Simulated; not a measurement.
An input (r2SCAN, PAW, cutoff 500 eV, spin-orbit coupling left out):

Input:
```yaml
crystal:
  lattice:
    - [0, 3.0956471327, 3.0956471327]
    - [3.1281514276, 0, 3.0956471327]
    - [3.1281514276, 3.0956471327, 0]
  atoms:
    - { symbol: S, position: [0, 0, 0] }
    - { symbol: Ag, position: [0.25, 0.25, 0.25] }
    - { symbol: Ag, position: [0.75, 0.75, 0.75] }
basis: { ecutwfc: 500, ecutrho_ratio: 4, xc_grid: 4, fft_grid_basis: typed }
kpoints: { mp_grid: { grid: [9, 9, 9] } }
hamiltonian:
  xc: r2scan
  dispersion: none
  pseudopotentials: { kind: paw }
scf: { occupations: { method: fermi_dirac, width: 0.05 }, convergence: { dr2_threshold: 0.0000000003 } }
relax: { f_tol: 0.005, max_steps: 50 }
output: { forces: true, stress: true }
checkpoint: { write: state.ck, write_every: 1000 }
```

Problem. Which symmetry and how many k-points will the program report, and about how many plane waves at Γ?

Solution. Space group I4/mmm (ITA 139) with 16 operations, k-points 75 of 729, and 1467 plane waves at Γ.

Problem. And the final pressure?

Solution. -0.73 GPa (compression positive).

The mesh was chosen for an insulator and is coarse for the gapless case. The cells carry an imposed strain or load. Stability against distortions was not tested. All final runs are without spin polarisation. The cell was made from Ag2S in the anti-fluorite structure (space group Fm-3m, No. 225; a model cell, its experimental status unchecked) by this change: uniaxial strain ε_xx = +1.05 %. This is not the structure that Ag2S has at room temperature and ambient pressure.
